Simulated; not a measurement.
Consider LiNbO$_{3}$ (space group R3c, No. 161).

```
LiNbO3
1.0
    2.59494     1.49819     4.67151
   -2.59494     1.49819     4.67151
    0.00000    -2.99637     4.67151
Li Nb O
2 2 6
Direct
  0.28074   0.28074   0.28074
  0.78074   0.78074   0.78074
  0.99950   0.99950   0.99950
  0.49950   0.49950   0.49950
  0.10960   0.35709   0.72016
  0.72016   0.10960   0.35709
  0.35709   0.72016   0.10960
  0.22016   0.85709   0.60960
  0.85709   0.60960   0.22016
  0.60960   0.22016   0.85709
```

Cartesian axes are those of the cell as printed.

Calculations: PBE/PAW, no spin-orbit coupling.

Before the change (cell and atoms relaxed, stress close to zero):

| Property | Value |
|---|---|
| Band gap | 3.54 eV |
| Width of the top valence band | 0.31 eV |
| Gap character | indirect, k = (0.125, 0.125, 0.125) → (0, 0.375, -0.375) in the run's primitive reciprocal basis |

Modification: the cell is stretched by 0.75 % along z with no lateral relaxation, atoms relaxed at fixed cell.

### Question
What happens to the band gap?

### Answer
The band gap hardly moves (3.54 eV against 3.53 eV).

### Question
What does the calculation give for the energy relative to the base after the change?

### Answer
The energy grows by 0.4 meV/atom.

### Question
Estimate the effect on the width of the top valence band.

### Answer
The width of the top valence band remains 0.31 eV.

### Question
Estimate the effect on the stress.

### Answer
The stress (xx, yy, zz, yz, xz, xy; compression positive) amounts to (-0.42, -0.42, -1.58, 0.00, 0.00, 0.00) GPa.

Only the changed cell carries an imposed strain. No phonon test of stability was made.
